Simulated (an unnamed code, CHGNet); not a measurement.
For CdCO3 (R-3c, No. 167), the machine-learned potential CHGNet 0.3.0 (trained on PBE and PBE+U data) gives:

- lattice parameter a = 5.000 Å
- c axis length = 16.764 Å

What does r²SCAN-D4 in the unnamed code (plane waves, PAW) give for the same quantities?


- lattice constant a: 4.936 Å (falls by 1.3 %)
- lattice parameter c: 16.188 Å (falls by 3.4 %)

Changes are worked out from the printed values.

Unless a cell is named, each level is at its own relaxed cell (CHGNet 0.3.0 12.10, r²SCAN-D4 11.39 Å³/atom).

The unnamed code's density-functional and Hartree–Fock values are scalar-relativistic unless marked +SOC, with PAW data made under PBE.

The unnamed code is a program for electronic structure.
